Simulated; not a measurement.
**Response to strain in Sn**

Take Sn (space group I4_1/amd, No. 141; a = 5.949 Å, c = 3.214 Å; relaxed with 0.1 eV smearing) as the base. Axes: x, y, z lie along a, b, c of the conventional cell.

Strains are applied to the cell and any free atomic positions relax; under biaxial strain the out-of-plane vector relaxes too; under stress the whole cell relaxes.

Method: PBE (plane waves to 420 eV, PAW, spin-orbit coupling left out).

Candidates:
(a) strain tensor (xx, yy, zz, yz, xz, xy) = (+1.68, −1.19, +2.66, −0.47, +0.01, −0.72) %
(b) uniaxial stress, 0.5 GPa compression along z
(c) biaxial strain +3.88 %, plane normal [001], relaxed out of plane
(d) isotropic strain +4.77 %
(e) biaxial strain −1.04 %, plane normal [001], relaxed out of plane

Notes on the quantities. energy relative to the base: free energy F.

**Question.** Order them by energy relative to the base, lowest first.

**Answer.** (b) uniaxial stress, 0.5 GPa compression along z (+0.3 meV/atom), (e) biaxial strain −1.04 %, plane normal [001], relaxed out of plane (+1.8 meV/atom), (a) strain tensor (xx, yy, zz, yz, xz, xy) = (+1.68, −1.19, +2.66, −0.47, +0.01, −0.72) % (+5.8 meV/atom), (c) biaxial strain +3.88 %, plane normal [001], relaxed out of plane (+23 meV/atom), (d) isotropic strain +4.77 % (+72 meV/atom)

A biaxial case was relaxed in a doubled cell and then solved in the primitive one. Beyond what the load breaks, stability against distortions was not tested.

The program is a code for electronic structure.
